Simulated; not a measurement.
## Mg on the 1x1 (100) surface of rock-salt TaC (cut with top plane C + Ta), one in a 2x1 cell, started at the site 'bridge C-Ta (span 2.2 Å)'

Host crystal: rock-salt TaC, a metal or without a clear band gap (PBE).

Method: PBE (plane waves to 420 eV, PAW).

Set-up: 17 atoms, 6.8 Å thick at the start under the adsorbate (thin: gaps and levels are the slab's own); mesh 5x10x1; 0.1 eV smearing; dipole correction on; 8 atoms held, the rest relaxed; symmetry of the start imposed; no spin, no spin-orbit, no U, no dispersion correction. At the end it is bonded to C + 4 Ta. In PBE it is, or lies within 0.03 eV of, the lowest of the starts that converged.

```json
{
 "adsorption energy against an atom of hcp Mg": "0.009 eV",
 "work_function_of_the_top_face": "3.65 eV",
 "change_of_the_work_function": "0.15 eV (mostly a shift shared by the bare bottom face, an artefact of the thin slab or the mesh; the adsorbate's dipole gives only the change of the step below)",
 "change_of_the_step_from_the_bottom_to_the_top_vacuum_level_against_the_clean_slab": "0.032 eV",
 "energy_released_by_relaxation": "0.59 eV",
 "height of the binding atom over the mean of the host atoms within 0.3 Å of the top one": "2.260 Å",
 "nearest_host_atoms_of_the_binding_atom": "C at 2.23 Å, Ta at 3.24 Å, Ta at 3.24 Å",
 "largest_move_of_a_host_atom": "0.07 Å",
 "note": "in the relaxation the adsorbate left its starting site by 1.1 Å",
 "cost": "about 8 core-minutes (a rough figure)"
}
```

A negative adsorption energy means that the adsorbate is more stable on the surface than in its reference.
